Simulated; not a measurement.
An input (PBE (PAW, no spin-orbit coupling)):

Input:
```yaml
crystal:
  lattice:
    - [3.1397160459, 0, 0]
    - [-1.569858023, 2.7465392489, 0]
    - [0, 0, 3.541822158]
  atoms:
    - { symbol: Zr, position: [0, 0, 0] }
    - { symbol: B, position: [0.6666666667, 0.3333333333, 0.5] }
    - { symbol: B, position: [0.3333333333, 0.6666666667, 0.5] }
basis: { ecutwfc: 420, ecutrho_ratio: 4, xc_grid: 2, fft_grid_basis: typed }
kpoints: { mp_grid: { grid: [21, 21, 16] } }
hamiltonian:
  xc: pbe
  dispersion: none
  pseudopotentials: { kind: paw }
scf: { occupations: { method: fermi_dirac, width: 0.1 }, convergence: { dr2_threshold: 0.0000000003 } }
relax: { f_tol: 0.005, max_steps: 50 }
output: { forces: true, stress: true }
checkpoint: { write: state.ck, write_every: 1000 }
```

Problem. Which symmetry and how many k-points will the program report, and about how many plane waves at Γ?

Solution. Space group Cmmm (ITA 65) with 8 operations, k-points 1089 of 7056, and 567 plane waves at Γ.

Problem. And the final pressure?

Solution. 2.54 GPa (compression positive).

The cells carry an imposed strain or load. No phonon test of stability was made. The final runs are not spin-polarised. The cell was made from ZrB₂ (space group P6/mmm, No. 191) by this change: uniaxial strain ε_xx = −1.00 %.
